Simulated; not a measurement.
**Response to strain in ScAl3**

The parent structure is ScAl$_{3}$ in the Cu3Au type structure (space group Pm-3m, No. 221; a = 4.1067 Å; relaxed with 0.1 eV smearing). Axes: x, y, z lie along the cube axes.

Strains are applied to the cell and any free atomic positions relax; under biaxial strain the out-of-plane vector relaxes too.

All numbers come from PBE, PAW, 420 eV (spin-orbit coupling left out).

Candidates:
(a) biaxial strain −0.97 %, plane normal [110], relaxed out of plane
(b) uniaxial strain ε_zz = +5.33 %
(c) tensor shear ε_yz = +2.43 %

Notes on the quantities. energy relative to the base: free energy F.

Q: Order them by energy relative to the base, highest first.

A: (b) uniaxial strain ε_zz = +5.33 % (+25 meV/atom), (c) tensor shear ε_yz = +2.43 % (+9.0 meV/atom), (a) biaxial strain −0.97 %, plane normal [110], relaxed out of plane (+2.1 meV/atom)

No phonon test of stability was made. The final runs are not spin-polarised.
